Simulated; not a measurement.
Base system: a 16-atom supercell of BN in the wurtzite structure (space group P6_3mc, No. 186) at its relaxed geometry.

```
CELL_PARAMETERS angstrom
      5.10906     0.00000     0.00000
     -2.55453     4.42457     0.00000
      2.55453     4.42457     4.22457
ATOMIC_POSITIONS crystal
  B  0.33342 0.16676 0.99991
  B  0.33342 0.66676 0.99991
  B  0.83342 0.16676 0.99991
  B  0.83342 0.66676 0.99991
  B  0.66676 0.83342 0.49991
  B  0.66676 0.33342 0.49991
  B  0.16676 0.83342 0.49991
  B  0.16676 0.33342 0.49991
  N  0.70804 0.54138 0.62529
  N  0.70804 0.04138 0.62529
  N  0.20804 0.54138 0.62529
  N  0.20804 0.04138 0.62529
  N  0.04138 0.20804 0.12529
  N  0.04138 0.70804 0.12529
  N  0.54138 0.20804 0.12529
  N  0.54138 0.70804 0.12529
```

The values are results of PBE (PAW, no spin-orbit coupling), not measurements.

Base values:

The pressure is 0.0 GPa and the mean distance from the defect site to its nearest host atoms is 1.57 Å.

The change: one N atom is replaced by P, atoms relaxed at fixed cell, starting from a slightly rattled geometry.

Tabulated Pauling electronegativity and covalent radius: N 3.04, 0.71 Å; P 2.19, 1.07 Å.

Predict the new pressure, largest displacement of a host atom from its site in the perfect cell and mean distance from the defect site to its nearest host atoms.

The pressure goes from zero to 44.1 GPa; the largest displacement of a host atom from its site in the perfect cell amounts to 0.23 Å; the mean distance from the defect site to its nearest host atoms increases by 0.18 Å to 1.75 Å.

Other magnetic orders, which the real material may have, were not ruled out. The cell is small, so the values are those of an ordered compound at a high defect concentration; dilute-limit values will differ. Seeded moments were not kept for P on a N site. The defect cell is spin-polarised and ends with 0.0 μB.
